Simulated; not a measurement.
Starting structure for the (211) surface of beta tin in its 1x1 cell, outermost plane spacing 1.54 Å in the ideal cut (one of several cuts of this face).

```xyz
12
Lattice="4.4961 0.0000 0.0000 1.7362 6.1657 0.0000 0.0000 0.0000 28.0000" Properties=species:S:1:pos:R:3 pbc="T T T"
Sn     1.1574     2.2061     8.1071
Sn     3.4055     0.7778     9.6444
Sn     2.3149     4.4122    10.1568
Sn     4.5629     2.9839    11.6941
Sn     1.7362     0.4526    12.2065
Sn     5.7203     5.1901    13.7438
Sn     2.8936     2.6587    14.2562
Sn     0.6456     1.2305    15.7935
Sn     4.0510     4.8648    16.3059
Sn     1.8030     3.4366    17.8432
Sn     3.4723     0.9052    18.3556
Sn     2.9604     5.6427    19.8929
```

All values below come from PBE (plane waves to 420 eV, PAW).

Slab: 12 atoms, 11.8 Å thick at the start; k 9x6x1, smearing 0.1 eV, dipole-corrected; all atoms relaxed; held to the start's symmetry, so lower structures may exist; no spin, no spin-orbit, no U.

**Question.** Which atoms move most when this structure relaxes, how far, and what energy is gained?

**Answer.** the energy falls by 0.59 eV. Moves over a fifth of the largest (Å, atoms counted from 1):

```json
[
 {"atom": "Sn1", "Δx": "-0.63", "Δy": "0.26", "Δz": "0.56"},
 {"atom": "Sn12", "Δx": "0.63", "Δy": "-0.26", "Δz": "-0.56"},
 {"atom": "Sn2", "Δx": "-0.67", "Δy": "-0.21", "Δz": "-0.10"},
 {"atom": "Sn11", "Δx": "0.67", "Δy": "0.21", "Δz": "0.10"},
 {"atom": "Sn6", "Δx": "0.01", "Δy": "-0.23", "Δz": "-0.51"},
 {"atom": "Sn7", "Δx": "-0.01", "Δy": "0.23", "Δz": "0.51"},
 {"atom": "Sn4", "Δx": "-0.37", "Δy": "-0.23", "Δz": "-0.07"},
 {"atom": "Sn9", "Δx": "0.37", "Δy": "0.23", "Δz": "0.07"},
 {"atom": "Sn5", "Δx": "0.06", "Δy": "0.31", "Δz": "0.25"},
 {"atom": "Sn8", "Δx": "-0.06", "Δy": "-0.31", "Δz": "-0.25"},
 {"atom": "Sn3", "Δx": "-0.18", "Δy": "0.23", "Δz": "0.00"},
 {"atom": "Sn10", "Δx": "0.18", "Δy": "-0.23", "Δz": "0.00"}
]
```

Path of the relaxation:

| step | E − E_final (eV) | largest force component (eV/Å) |
|---|---|---|
| 1 | 0.592 | 0.588 |
| 3 | 0.289 | 0.173 |
| 4 | 0.216 | 0.197 |
| 6 | 0.037 | 0.061 |
| 7 | 0.013 | 0.119 |
| 9 | 0.003 | 0.056 |
| 10 | 0.001 | 0.025 |
| 12 | 0.000 | 0.002 |
